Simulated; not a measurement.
Functionals compared on the (11-20) surface of WC-type MoN in its 1x1 cell (cut with top plane Mo + N, bottom plane Mo + N), outermost plane spacing 1.44 Å in the ideal cut, in the program (plane waves, PAW). The structure was relaxed with PBE; the other rows are single points on it, each with its references at the same level. Cutoff 420 eV.

Set-up: 16 atoms, Mo8N8, 10.1 Å thick at the start (thin: gaps and levels are the slab's own); mesh 13x8x1; 0.1 eV smearing; dipole correction on; all atoms relaxed; held to the start's symmetry, so lower structures may exist; no spin, no spin-orbit, no U. These notes are the PBE run's.

```
functional  surface energy (J/m²)  work function of the top face (eV)           rough cost of the single point
----------  ---------------------  ----------------------------------  ---------------------------------------
PBE                          1.86                                4.28                                        –
LDA                          2.44                                4.63            very roughly 2.1 core-minutes
PBEsol                       2.24                                4.37  about 2.5 core-minutes (a rough figure)
RPBE                         1.60                                4.13          around 110 core-seconds (rough)
```

The program is a first-principles code.
